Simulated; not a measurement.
The slab is Si(100) 2x1 dimer surface, one row of 4 dimers, 5 layers, bottom layer H-capped and fixed, every top atom capped by H; cell 7.7 x 15.3 Å; two neighbouring H replaced by SH; about 5 Å thick over the host's atoms, 24 atoms held; the lower dihydride is canted and the layers over it are shifted sideways by a few tenths of an Å, alike in all states. These are PBE-D3(BJ) (plane waves to 420 eV, PAW) values and carry that method's errors. k mesh 2 x 1 x 1. The slab states were run without spin polarisation. Results hold for this slab, coverage and mesh. All energies are electronic energies at 0 K, without vibrations. Each state was relaxed from one prepared geometry.

One SiF4 a cell is brought to Si(100)-2x1:H with two SH. Relaxed result near the molecule:

```csv
atom,x (Å),y (Å),z (Å)
H(60),1.110,12.130,9.004
H(61),4.622,12.134,9.020
H(63),3.349,8.221,10.091
Si(a0),2.796,10.623,12.535
F(a1),2.884,9.050,12.623
F(a2),4.094,11.255,13.169
F(a3),2.670,11.084,11.033
F(a4),1.528,11.117,13.333
```

Question: What is the adsorption energy against the free SiF4 and the slab before, and how much of it is dispersion?

Answer: -0.16 eV (negative: bound); the D3 term gives -0.16 eV of it. Its closest contacts to the rest of the cell: F(a1)...H(63) 2.71 Å, F(a3)...H(60) 2.76 Å, F(a3)...H(61) 2.99 Å.
